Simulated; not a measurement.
Base system: SnSe in the rock salt structure (space group Fm-3m, No. 225; a = 6.061 Å; a model cell). Axes: x, y, z lie along the cube axes.

Calculations: PBE/PAW, spin-orbit coupling left out.

Strains are applied to the cell and any free atomic positions relax; under biaxial strain the out-of-plane vector relaxes too.

One change was made to it. Results:

The energy goes up by 0.9 meV/atom; the pressure (mean of the normal stresses, compression positive) is still 0.0 GPa; the band gap stays zero.

**Question.** Name the change that was made.
A. uniaxial strain ε_xx = −1.19 %
B. biaxial strain +1.79 %, plane normal [111], relaxed out of plane
C. tensor shear ε_yz = −1.16 %

**Answer.** C, tensor shear ε_yz = −1.16 %. For comparison, the pressure in the other runs: biaxial strain +1.79 %, plane normal [111], relaxed out of plane gives -0.8 GPa; uniaxial strain ε_xx = −1.19 % gives 0.6 GPa.

A case with no gap was solved on a k-mesh chosen for an insulator, which is coarse for it. Stability against distortions was not tested. The base started in P3_121 and relaxed to Fm-3m at this level. The final runs are not spin-polarised. Gaps under 0.05 eV, about the width of the smearing, are given as zero. The zero or small gap of SnSe can change with the level of theory.
